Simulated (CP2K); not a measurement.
CP2K 2026.2, DFT, PBE, Gaussian and plane waves, DZVP-MOLOPT bases, GTH-PBE potentials: Li2SiS3, atoms displaced (from the phase in space group 36, mp-1210789) (Li4Si2S6), 12 atoms. Basis and mesh were picked for this test and aren't claimed converged.

```json
{
  "cell": "6.72, 6.72, 5.96 Å; 90, 90, 60.2°",
  "distance_to_the_nearest_atom": "2.05 to 2.40 Å",
  "task": "scf",
  "basis": "Li=DZVP-MOLOPT-SR-GTH-q3 Si=DZVP-MOLOPT-SR-GTH-q4 S=DZVP-MOLOPT-SR-GTH-q6",
  "GLOBAL/RUN_TYPE": "ENERGY_FORCE",
  "GLOBAL/PRINT_LEVEL": "LOW",
  "QS/METHOD": "GPW",
  "QS/EPS_DEFAULT": "1e-12",
  "MGRID/CUTOFF": "400 Ry",
  "SCF/SCF_GUESS": "ATOMIC",
  "SCF/EPS_SCF": "1e-06",
  "SCF/MAX_SCF": "150",
  "SCF/DIAGONALIZATION/ALGORITHM": "STANDARD",
  "SCF/MIXING/METHOD": "BROYDEN_MIXING",
  "SCF/MIXING/ALPHA": "0.4",
  "SCF/MIXING/NBUFFER": "8",
  "SCF/ADDED_MOS": "6",
  "SCF/SMEAR/METHOD": "FERMI_DIRAC",
  "SCF/SMEAR/ELECTRONIC_TEMPERATURE": "[K] 300",
  "KPOINTS/SCHEME": "MONKHORST-PACK 4 4 4",
  "KPOINTS/GAMMA_CENTERED": "T",
  "GLOBAL/PREFERRED_DIAG_LIBRARY": "ELPA (default)",
  "SCF/MIXING/BETA": "0.5 (default)",
  "MGRID/NGRIDS": "4 (default)",
  "basis_functions": "128"
}
```

```xyz
12
Lattice="5.8150 -3.3721 0.0000 5.8150 3.3721 0.0000 0.0000 0.0000 5.9639" Properties=species:S:1:pos:R:3 pbc="T T T"
Li     3.8234     1.0480     0.0345
Li     7.7340    -1.0706     2.9986
Li     7.7198     1.1160     0.0432
Li     3.8125    -1.0443     3.0369
Si     5.7712    -2.2474     5.8859
Si     5.7943     2.2707     3.0321
S      4.0291     1.2442     2.4382
S      7.5638    -1.2705     5.4141
S      7.6018     1.2541     2.4181
S      4.0234    -1.2774     5.4103
S      5.8653    -2.3959     2.2338
S      5.8361     2.4272     5.1776
```

Yardstick: the run with MGRID/REL_CUTOFF = 80 Ry, which is not proven converged either. One run each, on a shared machine, so no times are given.

Settings tried, all else as in the reference:
- MGRID/REL_CUTOFF = 60 Ry
- MGRID/REL_CUTOFF = 50 Ry
- MGRID/REL_CUTOFF = 30 Ry
- MGRID/REL_CUTOFF = 20 Ry

Problem. Sort the settings: which keep to the reference within 1.0 meV/atom in energy, 10 meV/Å in forces (largest component), and which don't?

Solution. Within it: MGRID/REL_CUTOFF = 60 Ry; MGRID/REL_CUTOFF = 50 Ry; MGRID/REL_CUTOFF = 30 Ry. Outside: MGRID/REL_CUTOFF = 20 Ry.

| setting | energy against the reference | difference in forces (largest component) |
|---|---|---|
| MGRID/REL_CUTOFF = 60 Ry | under 0.001 meV/atom | under 0.001 meV/Å |
| MGRID/REL_CUTOFF = 50 Ry | −0.0024 meV/atom | 0.013 meV/Å |
| MGRID/REL_CUTOFF = 30 Ry | −0.025 meV/atom | 0.89 meV/Å |
| MGRID/REL_CUTOFF = 20 Ry | −3.5 meV/atom | 33 meV/Å |

Total energies are compared; such shifts often cancel in part in energy differences. The tolerance is a choice made for this comparison.
